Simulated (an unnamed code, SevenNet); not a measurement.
Ca(OH)2 (P-3m1, No. 164): equilibrium lattice constant a by level of theory

No measured value is used here.

```csv
level (code),value (Å)
SevenNet-l3i5 (SevenNet),3.623
LDA (unnamed code),3.498
PBE (unnamed code),3.623
PBE-D3(BJ) (unnamed code),3.587
PBE0 (unnamed code),3.597
```

SevenNet-l3i5, LDA, PBE, PBE-D3(BJ), PBE0: the relaxation could not lower the start's symmetry, so the cell can be a saddle point above a distorted one. Cutoffs and k meshes differ between the levels. The unnamed code's density-functional and Hartree–Fock values are scalar-relativistic unless marked +SOC, with PAW data made under PBE.

Machine-learned potentials (SevenNet-l3i5) are trained on DFT data, which may include these solids.

The unnamed code is a program for electronic structure.
